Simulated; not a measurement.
P on the O site (P_O) in wurtzite ZnO

These are PBE, PAW (plane waves to 420 eV) values and carry that method's errors. Cell: 96 sites, 3×2×2; final energies on a 2×2×2 shifted mesh. Site at the start: the O site. Finite-size correction: monopole term and site-potential alignment. Dielectric constants: PBE linear response of the host. Host gap at this level: 0.74 eV. These values are not converged in cell size to better than tenths of an eV. The semilocal functional narrows the gap, so deep levels can fall outside it. Spin–orbit coupling is left out. Each state is the lowest found from its start.

Formation energies E_f are given with the Fermi level at the valence-band maximum. Chemical conditions: O-rich (Δμ(O) = 0.00 eV, Δμ(P) = -6.72 eV, bounded by P2O5 (Pnma); only phases computed here count, gases as isolated molecules at 0 K); Zn-rich (Δμ(O) = -2.85 eV, Δμ(P) = -0.42 eV, bounded by ZnP2 (P4_32_12); only phases computed here count, gases as isolated molecules at 0 K). Reference phases: O: O2 molecule in a box, P: black phosphorus.

Charges from +1 to −1 were run; one beyond them could lie lower near a band edge.

| charge | moment (μB) | largest move off a lattice site (Å) | image correction with alignment (eV) | E_f, O-rich (eV) | E_f, Zn-rich (eV) | above the lowest spin state (eV) |
|---|---|---|---|---|---|---|
| +1 | 2.0 | 0.34 | 0.25 | 11.19 | 2.03 | 0.00 |
| +1† | not spin-polarised | 0.30 | 0.23 | – | – | 0.17 |
| 0 | 1.0 | 0.29 | 0.01 | 11.45 | 2.30 | 0.00 |
| −1† | 0.0 | 0.27 | 0.07 | – | – | 0.00 |
| −1† | not spin-polarised | 0.27 | 0.07 | – | – | 0.00 |

† Not settled in this cell, so not used for transition levels: charge +1 without spin polarisation: a level filled in part; charge −1: a level filled in part, level within 0.1 eV of a band edge or past it.

Starting moments that weren't kept: charge −1 began with 2 μB and ended with 0.0.

Transition levels above the valence-band maximum: ε(+1/0) = 0.27 eV. With a charge missing or unsettled, these needn't be thermodynamic levels.

Flagged in the runs: a host whose relaxation on this sampling wasn't shown to rest, a strain field that reaches the edge of the cell.
